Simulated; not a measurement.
Take Ge2Sb2Te5 (space group P-3m1, No. 164; a = 4.234 Å, c = 17.436 Å) as the base.

(Cell as relaxed with PBE-D3(BJ). The layers follow the Petrov stacking, Te-Sb-Te-Ge-Te-Te-Ge-Te-Sb, with Ge next to the van der Waals gap. The Kooi-De Hosson stacking, with Ge and Sb swapped, has the same space group but is another structure, and its gap can differ.)

Levels (PAW, earlier PAW set): PBE-D3(BJ) (420 eV, scalar-relativistic without spin-orbit coupling); r2SCAN+rVV10 (500 eV, spin-orbit coupling left out).

Each level relaxes its own structure.

```csv
base,PBE-D3(BJ),r2SCAN+rVV10
volume per atom,30.08 Å³,30.23 Å³
lattice parameter a,4.234 Å,4.214 Å
band gap,zero,zero
```

Now apply this change: a hydrostatic pressure of 0.3 GPa.

```
quantity             PBE-D3(BJ)  r2SCAN+rVV10
-------------------  ----------  ------------
lattice parameter a     4.227 Å       4.207 Å
c/a ratio                 4.114         4.180
band gap                   zero          zero
```

PBE-D3(BJ)'s lattice parameter a lies 0.020 Å above r2SCAN+rVV10's (0.5 %); PBE-D3(BJ)'s c/a ratio lies 0.066 below r2SCAN+rVV10's; the two agree on the band gap. Neither level is exact; r2SCAN+rVV10 is the comparison here, not a measurement.

Spin-orbit coupling, missing from the scalar runs, can matter with Sb and Te. Load acts through the strain it causes; cell and atoms are relaxed under it. Stability against distortions was not tested. The final runs are not spin-polarised. The program warned that a D3 coordination switch lies within reach, so dispersion energies are less smooth here. The zero or small gap of Ge2Sb2Te5 can change with the level of theory.
